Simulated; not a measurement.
**Band gap of SrHfO₃ (I4/mcm, No. 140, 10 atoms in the cell; start mp-3721; a measured phase of this formula has another space group) at several levels of theory**

No measured value is used here.

```
level (code)                                 value (eV)
-------------------------------------------  ----------
LDA                                        ___
PBEsol                                     ___
PBEsol+SOC                                3.95
dielectric-dependent PBEsol hybrid        6.19
HSE06                                     5.78
HSE06+SOC                                 5.67
PBE0                                      6.55
```

**Question.** Some entries are withheld; supply them.

**Answer.** 
- LDA, value (eV): 4.02
- PBEsol, value (eV): 4.09

Computed values are for a static lattice. Spin–orbit coupling is included only where a level's name says +SOC; with heavier elements it mostly lowers gaps and can invert bands.  Values are at the PBEsol cell. Cutoffs and k meshes differ between the levels. The program's density-functional and Hartree–Fock values are scalar-relativistic unless marked +SOC, with PAW data made under PBE.

A start named mp-… is a Materials Project structure, which need not be a measured phase.
